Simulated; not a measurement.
## hcp Ti (1 0 0) on germanium (0 0 1), 2 La added to 5 surface sites at each interface (film strained to the substrate, faces as cut)

A periodic stack without vacuum, hcp Ti (1 0 0) on germanium (0 0 1), 2 La added to 5 surface sites at each interface (film strained to the substrate, faces as cut): substrate slab Ge60, film Ti48La4, surface cells [[0, -1], [5, 1]] and [[2, 0], [3, 3]], film strained by -2.0 and +3.2 %, faces Ge/Ge and Ti/Ti as cut (like faces can put a slab off its formula).

The start was prepared with a machine-learned potential, and the result is one local minimum, with the in-plane cell held and forces under 0.04 eV/Å; the film can end far from its bulk form.

Computed with PBE (plane waves to 420 eV, PAW). Scalar-relativistic, without spin–orbit coupling; the runs are not spin-polarised; PBE gaps are too small against experiment. Its k-point mesh 5×2×1, Fermi–Dirac width 0.05 eV.

The interface area is 82.9 Å², the period is 28.09 Å and the gaps between the outermost planes at the two interfaces is -2.10 and -3.70 Å. The Ge–Ti contacts across the interfaces within 1.22 times the sum of covalent radii is 67, mean 2.80 Å and the Ge–La contacts across the interfaces within 1.22 times the sum of covalent radii is 42, mean 3.31 Å.

```yaml
crystal:
  lattice:
    - [5.75972, -0.00009, -0.05757]
    - [8.63996, 14.39999, -0.06354]
    - [1.88885, 0.69495, 28.07818]
  atoms:
    - { symbol: Ge, position: [0.95069, 0.97946, 0.04522] }
    - { symbol: Ge, position: [0.37276, 0.07322, 0.97552] }
    - { symbol: Ge, position: [0.27167, 0.21283, 0.02797] }
    - { symbol: Ge, position: [0.75590, 0.54859, 0.98930] }
    - { symbol: Ge, position: [0.72540, 0.90548, 0.00158] }
    - { symbol: Ge, position: [0.92062, 0.08451, 0.97781] }
    - { symbol: Ge, position: [0.27793, 0.33442, 0.96328] }
    - { symbol: Ge, position: [0.64929, 0.42759, 0.93712] }
    - { symbol: Ge, position: [0.03417, 0.69233, 0.99786] }
    - { symbol: Ge, position: [0.37881, 0.95040, 0.89804] }
    - { symbol: Ge, position: [0.41415, 0.00647, 0.13784] }
    - { symbol: Ge, position: [0.66012, 0.20458, 0.13283] }
    - { symbol: Ge, position: [0.81673, 0.39733, 0.12321] }
    - { symbol: Ge, position: [0.00811, 0.59873, 0.13258] }
    - { symbol: Ge, position: [0.23951, 0.80166, 0.13077] }
    - { symbol: Ge, position: [0.56599, 0.10141, 0.09053] }
    - { symbol: Ge, position: [0.77505, 0.28934, 0.06683] }
    - { symbol: Ge, position: [0.73304, 0.54870, 0.08026] }
    - { symbol: Ge, position: [0.21390, 0.67809, 0.08375] }
    - { symbol: Ge, position: [0.41532, 0.89849, 0.08154] }
    - { symbol: Ge, position: [0.91206, 0.99052, 0.23725] }
    - { symbol: Ge, position: [0.11345, 0.19773, 0.23426] }
    - { symbol: Ge, position: [0.30404, 0.39362, 0.23360] }
    - { symbol: Ge, position: [0.50511, 0.59191, 0.23274] }
    - { symbol: Ge, position: [0.71323, 0.79608, 0.23701] }
    - { symbol: Ge, position: [0.00936, 0.09957, 0.18910] }
    - { symbol: Ge, position: [0.21644, 0.30122, 0.17851] }
    - { symbol: Ge, position: [0.41875, 0.49055, 0.18049] }
    - { symbol: Ge, position: [0.61132, 0.70007, 0.18571] }
    - { symbol: Ge, position: [0.82359, 0.89665, 0.18330] }
    - { symbol: Ge, position: [0.37686, 0.99221, 0.34293] }
    - { symbol: Ge, position: [0.58682, 0.18611, 0.33436] }
    - { symbol: Ge, position: [0.79185, 0.39073, 0.33387] }
    - { symbol: Ge, position: [0.98313, 0.59083, 0.33793] }
    - { symbol: Ge, position: [0.20339, 0.78651, 0.34006] }
    - { symbol: Ge, position: [0.49431, 0.08873, 0.28618] }
    - { symbol: Ge, position: [0.69461, 0.29238, 0.28475] }
    - { symbol: Ge, position: [0.89883, 0.49376, 0.28429] }
    - { symbol: Ge, position: [0.10680, 0.69072, 0.28731] }
    - { symbol: Ge, position: [0.30386, 0.89250, 0.28951] }
    - { symbol: Ge, position: [0.84458, 0.98980, 0.44319] }
    - { symbol: Ge, position: [0.96372, 0.21004, 0.44667] }
    - { symbol: Ge, position: [0.35148, 0.35581, 0.42624] }
    - { symbol: Ge, position: [0.48130, 0.57593, 0.44277] }
    - { symbol: Ge, position: [0.69961, 0.78112, 0.44722] }
    - { symbol: Ge, position: [0.94859, 0.09727, 0.39237] }
    - { symbol: Ge, position: [0.16662, 0.27665, 0.38435] }
    - { symbol: Ge, position: [0.38605, 0.48427, 0.38522] }
    - { symbol: Ge, position: [0.59115, 0.68529, 0.39480] }
    - { symbol: Ge, position: [0.78997, 0.88383, 0.39098] }
    - { symbol: Ge, position: [0.35930, 0.05828, 0.48356] }
    - { symbol: Ge, position: [0.90964, 0.03498, 0.57519] }
    - { symbol: Ge, position: [0.11751, 0.33435, 0.55192] }
    - { symbol: Ge, position: [0.93839, 0.56679, 0.53606] }
    - { symbol: Ge, position: [0.38492, 0.83178, 0.58808] }
    - { symbol: Ge, position: [0.25132, 0.10532, 0.56991] }
    - { symbol: Ge, position: [0.67726, 0.21053, 0.56430] }
    - { symbol: Ge, position: [0.94900, 0.45635, 0.48012] }
    - { symbol: Ge, position: [0.10856, 0.67391, 0.50405] }
    - { symbol: Ge, position: [0.28686, 0.91229, 0.49406] }
    - { symbol: Ti, position: [0.37468, 0.31943, 0.63575] }
    - { symbol: Ti, position: [0.89965, 0.29138, 0.62125] }
    - { symbol: Ti, position: [0.42524, 0.65818, 0.58687] }
    - { symbol: Ti, position: [0.90706, 0.67589, 0.59884] }
    - { symbol: Ti, position: [0.42021, 0.96159, 0.64042] }
    - { symbol: Ti, position: [0.93146, 0.95694, 0.66066] }
    - { symbol: Ti, position: [0.89782, 0.47955, 0.61533] }
    - { symbol: Ti, position: [0.38296, 0.48104, 0.61772] }
    - { symbol: Ti, position: [0.11983, 0.78027, 0.65164] }
    - { symbol: Ti, position: [0.61673, 0.79439, 0.67781] }
    - { symbol: Ti, position: [0.92627, 0.12698, 0.64928] }
    - { symbol: Ti, position: [0.46233, 0.12153, 0.64431] }
    - { symbol: Ti, position: [0.17966, 0.25232, 0.70957] }
    - { symbol: Ti, position: [0.68580, 0.26068, 0.71623] }
    - { symbol: Ti, position: [0.21753, 0.61276, 0.67831] }
    - { symbol: Ti, position: [0.68753, 0.61778, 0.68190] }
    - { symbol: Ti, position: [0.20179, 0.91387, 0.74261] }
    - { symbol: Ti, position: [0.72454, 0.90944, 0.74007] }
    - { symbol: Ti, position: [0.72195, 0.42280, 0.69482] }
    - { symbol: Ti, position: [0.18023, 0.45323, 0.70935] }
    - { symbol: Ti, position: [0.82092, 0.69610, 0.75421] }
    - { symbol: Ti, position: [0.23968, 0.74254, 0.74750] }
    - { symbol: Ti, position: [0.69917, 0.08721, 0.73994] }
    - { symbol: Ti, position: [0.23405, 0.07309, 0.72730] }
    - { symbol: Ti, position: [0.02261, 0.20353, 0.80191] }
    - { symbol: Ti, position: [0.53250, 0.19202, 0.82280] }
    - { symbol: Ti, position: [0.06258, 0.52881, 0.80245] }
    - { symbol: Ti, position: [0.51662, 0.55462, 0.76460] }
    - { symbol: Ti, position: [0.02906, 0.85440, 0.82549] }
    - { symbol: Ti, position: [0.56152, 0.83694, 0.81838] }
    - { symbol: Ti, position: [0.54223, 0.37939, 0.78652] }
    - { symbol: Ti, position: [0.03278, 0.37332, 0.78535] }
    - { symbol: Ti, position: [0.57103, 0.66396, 0.83462] }
    - { symbol: Ti, position: [0.08011, 0.67739, 0.84111] }
    - { symbol: Ti, position: [0.52837, 0.02537, 0.82260] }
    - { symbol: Ti, position: [0.03772, 0.02303, 0.82458] }
    - { symbol: Ti, position: [0.52140, 0.17313, 0.92402] }
    - { symbol: Ti, position: [0.87073, 0.25368, 0.97065] }
    - { symbol: Ti, position: [0.56935, 0.49504, 0.85110] }
    - { symbol: Ti, position: [0.07179, 0.48174, 0.90293] }
    - { symbol: Ti, position: [0.86246, 0.80711, 0.92186] }
    - { symbol: Ti, position: [0.35126, 0.79948, 0.89844] }
    - { symbol: Ti, position: [0.07115, 0.31242, 0.87937] }
    - { symbol: Ti, position: [0.58176, 0.31186, 0.87910] }
    - { symbol: Ti, position: [0.38832, 0.61886, 0.92625] }
    - { symbol: Ti, position: [0.84210, 0.64989, 0.92510] }
    - { symbol: Ti, position: [0.08852, 0.13535, 0.89291] }
    - { symbol: Ti, position: [0.83335, 0.98399, 0.91296] }
    - { symbol: La, position: [0.54470, 0.39207, 0.51335] }
    - { symbol: La, position: [0.82435, 0.88326, 0.54442] }
    - { symbol: La, position: [0.31705, 0.48265, 0.02973] }
    - { symbol: La, position: [0.38998, 0.78684, 0.00560] }
```
